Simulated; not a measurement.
A run: AB-stacked graphite (two layers a cell, second shifted in plane by one C–C bond, start P6_3/mmc); PBE-D3(BJ), PAW, 420 eV (without spin-orbit coupling).

Input:

Input:
```yaml
crystal:
  lattice:
    - [2.4649988146, 0, 0]
    - [-1.2324994073, 2.1347515938, 0]
    - [0, 0, 6.7293101563]
  atoms:
    - { symbol: C, position: [0.3333333333, 0.6666666667, 0.25] }
    - { symbol: C, position: [0, 0, 0.25] }
    - { symbol: C, position: [0, 0, 0.75] }
    - { symbol: C, position: [0.6666666667, 0.3333333333, 0.75] }
basis: { ecutwfc: 420, ecutrho_ratio: 4, xc_grid: 2, fft_grid_basis: typed }
kpoints: { mp_grid: { grid: [15, 15, 5] } }
hamiltonian:
  xc: pbe
  dispersion: d3bj
  pseudopotentials: { kind: paw }
scf: { occupations: { method: fermi_dirac, width: 0.05 }, convergence: { dr2_threshold: 0.0000000004 } }
output: { forces: true, stress: true }
checkpoint: { write: state.ck, write_every: 1000 }
```

Output (explanatory and most iteration lines left out):

```
Pseudopotential: C, paw, valence charge 4
Crystal: 4 atoms, lattice volume = 35.411 Å³
Basis set: ecut = 420 eV, 665 PW (Γ), exchange–correlation on 36×36×90 points (8 copies of the dense FFT grid, shifted against one another)
Bands: 12, of which v1, the nominal top of the filled ones, is band 8 counted from 1 (7 counted from 0)
Symmetry: 24 space group operations
Space group: P63/mmc (ITA 194), of the structure as read, at distance tolerance 3.3e-5 Å
k-points: 81 of 1125
Functional: x = pbe(κ = 0.804, μ = 0.2195149727645171), c = pbe(β = 0.06672455060314922)
SCF iter   1: F=—  HF=-1004.337862 eV  |F-HF|=—  |Δ(HF+E_count)|=         —  Δρ=2.60e-3  dr2=1.97e-3  ethr=1.77e-3  ⟨swp⟩=5.9  Hψ=5378  notcnv=0
SCF iter   2: F=—  HF=-1004.338415 eV  |F-HF|=—  |Δ(HF+E_count)|=   5.53e-4  Δρ=1.56e-3  dr2=8.57e-4  ethr=1.23e-5  ⟨swp⟩=1.9  Hψ=1997  notcnv=0
SCF 1 converged in 6 iterations: F = -1004.338425 eV  dr2 = 3.26e-10
SCF converged after 6 iterations
Free energy (F): -1004.338425 eV
Internal energy: -1004.337143 eV  (E = F + TS)
E sigma→0 (E₀):  -1004.337784 eV
Entropy (-TS):   -0.001282 eV (-0.321 meV/atom)
Fermi energy:    6.944896 eV
  E_disp       = -0.623317  (pairwise vdW)
--- Forces (eV/Å), atoms counted from 1 ---
  atom   1  C      0.00000000     0.00000000     0.00000000
  atom   2  C      0.00000000    -0.00000000     0.00000000
  atom   3  C      0.00000000     0.00000000     0.00000000
  atom   4  C      0.00000000    -0.00000000     0.00000000
--- Stress (GPa, compression-positive) ---
        0.002083      -0.000000       0.000000
        0.000000       0.002083       0.000000
        0.000000       0.000000       0.008807
  P = ⅓ Tr σ = 0.0043 GPa (0.043 kbar)
```

Relaxations can't break the symmetry they start with, and stability was not tested.
